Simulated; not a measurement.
Consider HgTe in the zinc blende structure (space group F-43m, No. 216; a = 6.6507 Å).

Computed with PBE, PAW, 420 eV (scalar-relativistic without spin-orbit coupling), earlier PAW set.

For the base:

| Property | Value |
|---|---|
| Pressure | 0.0 GPa |
| Band gap | zero |

Now apply this change: the cell is scaled by 0.9975 in all directions; the atoms relax in the strained cell.

Task: How does this affect the pressure, energy relative to the base and band gap?

Result: The pressure goes from zero to 0.3 GPa; the energy is nearly the same; the band gap stays zero.

With Hg and Te present, leaving out spin-orbit coupling can change the band edges. Stability against distortions was not tested. The final runs are not spin-polarised. The zero gap is a property of the material: zinc blende HgTe is a semimetal whose highest filled and lowest empty bands touch at Γ by symmetry, which a uniform compression keeps.
